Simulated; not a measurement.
Antifluorite Li2Te was calculated with r²SCAN0 (PAW).

Numerical settings: plane-wave cutoff 520 eV, 8×8×8 k mesh, Fermi–Dirac smearing 0.01 eV, scalar-relativistic PAW data made under PBE.

Equation-of-state points:

```json
[
 {"V (Å³/atom)": "21.623", "E − E_lowest (meV/atom)": "5.33", "P (GPa)": "1.563"},
 {"V (Å³/atom)": "22.414", "E − E_lowest (meV/atom)": "0.47", "P (GPa)": "0.437"},
 {"V (Å³/atom)": "22.761", "E − E_lowest (meV/atom)": "0.00", "P (GPa)": "0.000"},
 {"V (Å³/atom)": "23.330", "E − E_lowest (meV/atom)": "1.17", "P (GPa)": "-0.648"},
 {"V (Å³/atom)": "23.899", "E − E_lowest (meV/atom)": "4.51", "P (GPa)": "-1.222"}
]
```

Question: Estimate the bulk modulus and its pressure derivative from these points.

Answer: V0 = 22.762 Å³/atom, B0 = 27.6 GPa, B′ = 3.9 (fit to the energies at full precision).

Measured, for comparison: equilibrium volume per atom 23.06 Å³/atom (temperature not stated, not corrected to a static lattice; as tabulated in Syrotyuk et al. (2015), arXiv:1510.06546). Computed (rounded) less measured: equilibrium volume per atom -1.3 %. A static lattice is as a rule a little smaller and stiffer than an uncorrected measurement, which narrows the difference in the equilibrium volume per atom and would widen misses of the other sign.

Spin–orbit coupling is not included.

The computed numbers hold no vibrational or temperature effects.
